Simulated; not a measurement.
Antifluorite K2S was calculated with r²SCAN0 (PAW).

Settings: plane-wave cutoff 600 eV, 6×6×6 k mesh, scalar-relativistic PAW data made under PBE.

Computed at the level's own relaxed cell.

```xyz
3
Lattice="0.0000 3.6948 3.6948 3.6948 0.0000 3.6948 3.6948 3.6948 0.0000" Properties=species:S:1:pos:R:3 pbc="T T T"
K      1.8474     1.8474     1.8474
K      5.5422     5.5422     5.5422
S      0.0000     0.0000     0.0000
```

Question: Give the elastic tensor (Voigt notation, GPa, ions relaxed, in the Cartesian axes of the cell as printed).

Answer: 
```
   36.3    13.1    13.1     0.0     0.0     0.0
   13.1    36.3    13.1     0.0     0.0     0.0
   13.1    13.1    36.3     0.0     0.0     0.0
    0.0     0.0     0.0     9.4     0.0     0.0
    0.0     0.0     0.0     0.0     9.4     0.0
    0.0     0.0     0.0     0.0     0.0     9.4
```

The computed numbers hold no vibrational or temperature effects.
